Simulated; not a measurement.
## AlAs: pressure series

The reference is AlAs in the wurtzite structure (space group P6_3mc, No. 186; a model cell, its experimental status unchecked).

```xyz
4
Lattice="4.0412 0.0000 0.0000 -2.0206 3.4998 0.0000 0.0000 0.0000 6.6434" Properties=species:S:1:pos:R:3 pbc="T T T"
Al     2.0206     1.1666     6.6424
Al     0.0000     2.3332     3.3207
As     2.0206     1.1666     4.1545
As     0.0000     2.3332     0.8328
```

Cell and atoms are relaxed at each pressure.

Method: PBE, without spin-orbit coupling, earlier PAW set.

Computed cases, in order: pressure −2 GPa; pressure −1 GPa; 0 GPa (base); pressure 1.8 GPa; pressure 4.2 GPa; pressure 9 GPa; pressure 18 GPa; pressure 30 GPa; pressure 45 GPa; pressure 60 GPa.

Q: Between which two neighbouring cases does the gap turn between direct and indirect?

A: Between 0 GPa (base) (1.70 eV, direct at Γ) and pressure 1.8 GPa (1.72 eV, indirect, Γ → L–M (20 % along)). The whole series: pressure −2 GPa: 1.55 eV, direct at Γ; pressure −1 GPa: 1.65 eV, direct at Γ; 0 GPa (base): 1.70 eV, direct at Γ; pressure 1.8 GPa: 1.72 eV, indirect, Γ → L–M (20 % along); pressure 4.2 GPa: 1.74 eV, indirect, Γ → M; pressure 9 GPa: 1.70 eV, indirect, Γ → M; pressure 18 GPa: 1.63 eV, indirect, Γ → M; pressure 30 GPa: 1.47 eV, indirect, Γ → K; pressure 45 GPa: 1.13 eV, indirect, Γ → K; pressure 60 GPa: 0.75 eV, indirect, Γ → K.

Load acts through the strain it causes; cell and atoms are relaxed under it. Stability against distortions was not tested. Competing high-pressure phases were not computed. This is not the structure that AlAs has at room temperature and ambient pressure.
